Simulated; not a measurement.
Output of an unnamed-code run (abridged):

```
WARN dft: RAYON_NUM_THREADS=1 ignored (pool sized by the plan → 1); use --threads N
Pseudopotentials: kind: paw
Pseudopotential: Cd, paw, valence charge 20
Pseudopotential: Te, paw, valence charge 16
Crystal: 2 atoms, lattice volume = 68.639 Å³
Basis set: ecut = 420 eV, 1363 PW (Γ), exchange–correlation on 64×64×64 points (8 copies of the dense FFT grid, shifted against one another)
Bands: 22, of which v1, the nominal top of the filled ones, is band 18 counted from 1 (17 counted from 0)
Symmetry: 6 space group operations
Space group: R3m (ITA 160), of the structure as read, at distance tolerance 4.1e-5 Å
k-points: 44 of 343 (time reversal used)
Initial density: superposition of atomic densities (neutral atoms: chi_scale 0, normalization atom), corrected by the library's trained network
Initial wavefunctions: pseudopotential atomic-orbital guess
Eigensolver: davidson
Functional: x = pbe(κ = 0.804, μ = 0.2195149727645171), c = pbe(β = 0.06672455060314922)
SCF iter   1: F=—  HF=-15235.307173 eV  |F-HF|=—  |Δ(HF+E_count)|=         —  Δρ=1.41e-3  dr2=3.42e-3  ethr=1.77e-3  ⟨swp⟩=6.0  Hψ=4592  notcnv=0
all-band conjugate gradients solve this SCF's bands
preconditioner: auto → none
SCF iter   2: F=—  HF=-15235.306458 eV  |F-HF|=—  |Δ(HF+E_count)|=   7.15e-4  Δρ=5.39e-4  dr2=2.07e-4  ethr=9.50e-6  ⟨swp⟩=2.0  Hψ=1875  notcnv=0
SCF iter   3: F=—  HF=-15235.306507 eV  |F-HF|=—  |Δ(HF+E_count)|=   4.94e-5  Δρ=2.06e-4  dr2=3.08e-5  ethr=5.75e-7  ⟨swp⟩=3.0  Hψ=1769  notcnv=0
SCF iter   4: F=—  HF=-15235.306538 eV  |F-HF|=—  |Δ(HF+E_count)|=   3.03e-5  Δρ=7.45e-5  dr2=4.45e-6  ethr=8.56e-8  ⟨swp⟩=2.0  Hψ=1341  notcnv=0
SCF iter   5: F=—  HF=-15235.306549 eV  |F-HF|=—  |Δ(HF+E_count)|=   1.12e-5  Δρ=1.90e-5  dr2=2.02e-7  ethr=1.24e-8  ⟨swp⟩=2.0  Hψ=1365  notcnv=0
SCF iter   6: F=-15235.306550 eV  HF=-15235.306550 eV  |F-HF|=8.30e-9  |Δ(HF+E_count)|=   9.83e-7  Δρ=2.56e-6  dr2=3.72e-9  ethr=2.78e-10  ⟨swp⟩=6.7  Hψ=4238  notcnv=0
SCF 1 converged in 6 iterations: F = -15235.306550 eV  dr2 = 3.72e-9
SCF converged after 6 iterations
Free energy (F): -15235.306550 eV
Harris-Foulkes:  -15235.306550 eV  (|F-HF|=8.30e-9)
Internal energy: -15235.306544 eV  (E = F + TS)
E sigma→0 (E₀):  -15235.306547 eV
Entropy (-TS):   -0.000006 eV (-0.003 meV/atom)
Fermi energy:    7.751404 eV
--- Per-component energies (eV) ---
  E_band       = -793.381552
  E_kinetic    = 685.613324
  E_local      = -5438.641809  (includes V_loc(G=0)·N_el)
  E_nonlocal   = -276.773736
  E_hartree    = 2741.418769
  E_xc         = -301.087813
  E_vxc        = -325.857359  (∫ρ·V_xc dr)
  E_paw        = -8745.882629  (= ΣΔE_a)
  E_vpaw       = -920.561677  (= ΣTr[D̂ρ^β])
  E_aug_tail   = -0.000169  (compensation charges beyond the density's cutoff)
  E_ewald      = -3899.952481
  E_smearing   = -0.000006  (= −TS)
  E_closure    = -0.000000  (closes the sum)
  Σ components = -15235.306550   (vs F -15235.306550, Δ=0.00e0)
--- Forces (eV/Å), atoms counted from 1 ---
  atom   1  Cd    -0.14385343    -0.14385343    -0.14385343
  atom   2  Te     0.14384771     0.14384771     0.14384771
  max |Σ_I F_I| component: 5.72e-6 eV/Å
--- Stress (GPa, compression-positive) ---
        2.218982       0.458120       0.458120
        0.458120       2.218982       0.458120
        0.458120       0.458120       2.218982
  P = ⅓ Tr σ = 2.2190 GPa (22.190 kbar)
  The stress holds the Pulay correction. Without it, at fixed plane waves, as pw.x and ABINIT print it: P = 2.1824 GPa
--- Band table (eV; the first three rows and the last of 44) ---
  k-point 0: bands = ["-94.7560", "-55.8203", "-55.8179", "-55.8179", "-28.6650", "-28.6574", "-28.6574", "-28.6477", "-28.6477", "-3.7864", "-0.9337", "-0.8986", "-0.8986", "-0.6554", "-0.6554", "7.2912", "7.3638", "7.3638", "8.0893", "11.9462", [...]
  k-point 1: bands = ["-94.7560", "-55.8203", "-55.8179", "-55.8179", "-28.6649", "-28.6574", "-28.6574", "-28.6477", "-28.6476", "-3.7134", "-0.9179", "-0.8867", "-0.8402", "-0.6565", "-0.6556", "5.9270", "7.1266", "7.2025", "9.0645", "11.9672", [...]
  k-point 2: bands = ["-94.7560", "-55.8203", "-55.8179", "-55.8179", "-28.6648", "-28.6574", "-28.6573", "-28.6477", "-28.6475", "-3.5491", "-0.8870", "-0.8638", "-0.6596", "-0.6516", "-0.6374", "4.2854", "6.7903", "6.8902", "9.2874", "12.4680", [...]
  k-point 43: bands = ["-94.7560", "-55.8204", "-55.8179", "-55.8179", "-28.6650", "-28.6570", "-28.6570", "-28.6477", "-28.6476", "-3.3621", "-0.8204", "-0.8121", "-0.6617", "-0.6535", "-0.2787", "2.9931", "5.7916", "6.4164", "10.0109", "12.2101", [...]
```

The structure:

```xyz
2
Lattice="0.0000 3.2497 3.2497 3.2497 0.0000 3.2497 3.2497 3.2497 0.0000" Properties=species:S:1:pos:R:3 pbc="T T T"
Cd     0.0289     0.0289     0.0289
Te     1.6249     1.6249     1.6249
```

Task: Reconstruct the input of this run.

Result: Other spellings and defaults could give the same log, and not every line can be read from it. The input that was run (DFT, PBE, plane waves, default PAW files):

Unnamed-code input:
```yaml
# CdTe
crystal:
  lattice:
    - [0.000000, 3.249720, 3.249720]
    - [3.249720, 0.000000, 3.249720]
    - [3.249720, 3.249720, 0.000000]
  atoms:
    - { symbol: Cd, position: [0.004442, 0.004442, 0.004442] }
    - { symbol: Te, position: [0.250000, 0.250000, 0.250000] }
basis:
  ecutwfc: 420.0 eV
kpoints:
  mp_grid:
    grid: [7, 7, 7]
hamiltonian:
  xc: pbe
  pseudopotentials:
    kind: paw
scf:
  occupations:
    method: fermi_dirac
    width: 0.05 eV
output:
  forces: true
  eigenvalues: true
  stress: true
```

The starting cell has typed, rounded lattice constants, without a prior relaxation at this level. Its lattice was rescaled by up to half a per cent. One atom was moved a little off its site on purpose. Spin-orbit coupling is off. The unnamed code's pressure includes its estimate of the finite-basis (Pulay) stress.

The unnamed code is a first-principles code.
